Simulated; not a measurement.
Structure of amorphous Si64 (periodic cell):

```yaml
crystal:
  lattice:
    - [10.93291, 0.00000, 0.00000]
    - [0.00000, 10.93291, 0.00000]
    - [0.00000, 0.00000, 10.93291]
  atoms:
    - { symbol: Si, position: [0.12929, 0.35344, 0.71749] }
    - { symbol: Si, position: [0.18119, 0.16519, 0.43812] }
    - { symbol: Si, position: [0.71048, 0.69777, 0.51569] }
    - { symbol: Si, position: [0.96993, 0.75816, 0.04311] }
    - { symbol: Si, position: [0.79289, 0.49884, 0.78891] }
    - { symbol: Si, position: [0.08638, 0.06921, 0.91508] }
    - { symbol: Si, position: [0.51681, 0.74940, 0.88322] }
    - { symbol: Si, position: [0.70840, 0.40559, 0.96993] }
    - { symbol: Si, position: [0.41466, 0.32725, 0.01392] }
    - { symbol: Si, position: [0.42612, 0.66624, 0.70416] }
    - { symbol: Si, position: [0.12795, 0.70309, 0.18094] }
    - { symbol: Si, position: [0.83112, 0.62765, 0.35456] }
    - { symbol: Si, position: [0.93062, 0.30311, 0.47017] }
    - { symbol: Si, position: [0.15020, 0.54249, 0.82122] }
    - { symbol: Si, position: [0.96717, 0.96984, 0.07823] }
    - { symbol: Si, position: [0.68463, 0.88457, 0.61069] }
    - { symbol: Si, position: [0.42376, 0.37226, 0.45672] }
    - { symbol: Si, position: [0.27747, 0.83803, 0.31339] }
    - { symbol: Si, position: [0.00664, 0.35376, 0.13613] }
    - { symbol: Si, position: [0.76328, 0.43213, 0.41134] }
    - { symbol: Si, position: [0.75329, 0.01318, 0.11469] }
    - { symbol: Si, position: [0.48878, 0.81268, 0.55615] }
    - { symbol: Si, position: [0.95566, 0.24053, 0.95821] }
    - { symbol: Si, position: [0.25474, 0.91396, 0.96307] }
    - { symbol: Si, position: [0.20992, 0.69993, 0.67760] }
    - { symbol: Si, position: [0.74527, 0.19398, 0.99332] }
    - { symbol: Si, position: [0.17085, 0.48973, 0.17755] }
    - { symbol: Si, position: [0.22447, 0.04684, 0.61209] }
    - { symbol: Si, position: [0.12551, 0.36551, 0.50331] }
    - { symbol: Si, position: [0.24618, 0.00107, 0.16205] }
    - { symbol: Si, position: [0.53930, 0.97531, 0.11207] }
    - { symbol: Si, position: [0.67941, 0.50709, 0.60683] }
    - { symbol: Si, position: [0.87161, 0.50037, 0.06761] }
    - { symbol: Si, position: [0.06753, 0.03895, 0.27940] }
    - { symbol: Si, position: [0.55494, 0.45697, 0.11811] }
    - { symbol: Si, position: [0.93635, 0.21428, 0.28027] }
    - { symbol: Si, position: [0.79543, 0.68639, 0.15098] }
    - { symbol: Si, position: [0.99210, 0.90693, 0.43826] }
    - { symbol: Si, position: [0.40741, 0.14828, 0.16122] }
    - { symbol: Si, position: [0.71761, 0.30884, 0.22517] }
    - { symbol: Si, position: [0.88119, 0.16010, 0.62627] }
    - { symbol: Si, position: [0.21529, 0.67176, 0.46201] }
    - { symbol: Si, position: [0.28432, 0.50464, 0.99667] }
    - { symbol: Si, position: [0.95595, 0.60093, 0.89305] }
    - { symbol: Si, position: [0.36623, 0.97203, 0.46850] }
    - { symbol: Si, position: [0.91980, 0.32393, 0.76643] }
    - { symbol: Si, position: [0.46612, 0.79288, 0.20656] }
    - { symbol: Si, position: [0.47550, 0.44584, 0.65976] }
    - { symbol: Si, position: [0.55797, 0.48208, 0.33688] }
    - { symbol: Si, position: [0.74204, 0.11206, 0.30241] }
    - { symbol: Si, position: [0.79957, 0.01380, 0.48572] }
    - { symbol: Si, position: [0.46928, 0.95899, 0.91103] }
    - { symbol: Si, position: [0.02460, 0.70628, 0.36830] }
    - { symbol: Si, position: [0.34681, 0.71482, 0.02836] }
    - { symbol: Si, position: [0.45625, 0.26595, 0.80629] }
    - { symbol: Si, position: [0.24912, 0.18075, 0.78234] }
    - { symbol: Si, position: [0.61408, 0.10889, 0.83834] }
    - { symbol: Si, position: [0.39120, 0.17043, 0.37721] }
    - { symbol: Si, position: [0.95591, 0.00170, 0.75723] }
    - { symbol: Si, position: [0.08806, 0.88426, 0.63612] }
    - { symbol: Si, position: [0.59438, 0.66701, 0.06587] }
    - { symbol: Si, position: [0.74626, 0.93437, 0.81122] }
    - { symbol: Si, position: [0.53089, 0.68820, 0.38382] }
    - { symbol: Si, position: [0.25433, 0.47914, 0.37936] }
```

Method: PBE, scalar-relativistic without spin-orbit coupling (plane waves to 420 eV, PAW). Neutral PBE cell, which sets geometry, pressure and energy: sampling: a 2×2×2 Γ-centred mesh; Fermi-Dirac width 0.05 eV; no spin polarisation.

Preparation: random packing, a CHGNet melt and quench, and a DFT relaxation. The hot cell started wider than the set density and was brought back towards it in steps. It is the lowest in DFT energy of 2 quenches. It is a model cell: composition and starting density were chosen by hand, and all elements were melted together. No dispersion term was used. A short ab initio anneal came between quench and relaxation. Its density started from a set value of 2.28 and ended at 2.28 g/cm³. The quench (nominally 58 K/ps over its main leg) was far faster than any real one, so the model tends to hold more defects than a real film. One small periodic cell is one sample of the glass; other quenches scatter about these values. The volume was held where the preparation left it.

Task: Give the pressure, the energy against reference phases and the spacing of the highest filled and lowest empty levels.

Result: 
- Pressure on a 2×2×2 Γ-centred mesh: 0.20 GPa
- Largest force and stress component on that mesh (the relaxation ran on one k-point at (1/4, 1/4, 1/4)): 0.26 eV/Å and 0.9 GPa
- Energy relative to silicon (lowest mix at this level among the phases computed, not always the ambient ones): 0.340 eV/atom
- Gap on a 2×2×2 Γ-centred mesh (PBE): within the smearing (under twice its width)

Task: At PBE and the zone centre, how localised are the states just below and above the Fermi level (participation number: the atoms over which a state spreads)?

Result: The highest filled state is spread over 40.4 atoms' worth, largest on Si63, with weights by element (charge in smoothed Voronoi cells) Si 1.00. The lowest empty state is spread over 36.8 atoms' worth, largest on Si15, with weights by element (charge in smoothed Voronoi cells) Si 1.00.

The levels at the Fermi energy are partly filled. A closed spacing in one fast-quenched cell at PBE doesn't show the material to be a metal.

Neighbours within Si-Si 2.70 Å count as bonded.

A PBE run started with 1 μB on atoms that lack a bond or may hold spare charge lost its moments; other starts weren't tried.
